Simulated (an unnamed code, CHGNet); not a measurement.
For Hf2Si (I4/mcm, No. 140, 6 atoms in the cell; start mp-9938), the machine-learned potential CHGNet-r²SCAN (trained on r²SCAN data) gives:

| Property | Result |
|---|---|
| lattice constant a | 6.376 Å |
| c axis length | 5.536 Å |
| enthalpy of formation | -0.785 eV/atom |

**Question.** What does PBE-D3(BJ) (plane waves, PAW; the unnamed code) give for the same quantities?

**Answer.** 
- lattice constant a: 6.518 Å (increases by 2.2 %)
- lattice parameter c: 5.143 Å (shrinks by 7.1 %)
- formation enthalpy: -0.807 eV/atom (moves by -0.022 eV/atom)

Changes are worked out from the printed values.

Unless a cell is named, each level is at its own relaxed cell (CHGNet-r²SCAN 18.76, PBE-D3(BJ) 18.21 Å³/atom).

Levels without +SOC leave out spin–orbit coupling, which shifts energies and cells of such heavy elements.

Caveats: the relaxation could not lower the start's symmetry, so the cell can be a saddle point above a distorted one (CHGNet-r²SCAN, PBE-D3(BJ)). The unnamed code's density-functional and Hartree–Fock values are scalar-relativistic unless marked +SOC, with PAW data made under PBE.

A start named mp-… is a Materials Project structure, which need not be a measured phase.
